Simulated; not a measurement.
# (Cd,Pb)S: Cd3PbS4

A 16-atom cell of (Cd,Pb)S started in the rock salt structure, site fractions Cd 0.750, Pb 0.250, short-range order -0.11 among the nearest mixed sites of the first mixed sublattice (0 is random, a negative value favours unlike neighbours), space group Cmmm at the end, an ordered arrangement that its symmetry holds.

Level of theory: PBE (plane waves to 420 eV, PAW). No spin–orbit coupling; with elements this heavy it can move edges by tenths of an eV. Its k-point mesh 4×4×4, Fermi–Dirac width 0.01 eV.

```
Quantity                                                                                        Result
--------------------------------------------------------  --------------------------------------------
volume per atom                                                                               22.27 Å³
Cd–S bonds (within 1.22 times the sum of covalent radii)  2.783 Å on average, from 2.696 to 2.822 (36)
Pb–S bonds (within 1.22 times the sum of covalent radii)  2.912 Å on average, from 2.903 to 2.917 (12)
PBE gap over the mesh and listed points off it                                     closed or nearly so
```

```
CELL_PARAMETERS angstrom
      0.00113     5.64055     5.59929
      5.64055     0.00113     5.59929
      5.64168     5.64168     0.00000
ATOMIC_POSITIONS crystal
  Cd 0.00000 0.00000 0.00000
  Cd 0.00000 0.00000 0.50000
  Cd 0.00000 0.50000 0.00000
  Cd 0.00000 0.50000 0.50000
  Pb 0.50000 0.00000 0.00000
  Pb 0.50000 0.00000 0.50000
  Cd 0.50000 0.50000 0.00000
  Cd 0.50000 0.50000 0.50000
  S  0.23318 0.26682 0.25000
  S  0.23318 0.26682 0.75000
  S  0.24077 0.74077 0.25923
  S  0.24077 0.74077 0.75923
  S  0.75923 0.25923 0.24077
  S  0.75923 0.25923 0.74077
  S  0.76682 0.73318 0.25000
  S  0.76682 0.73318 0.75000
```
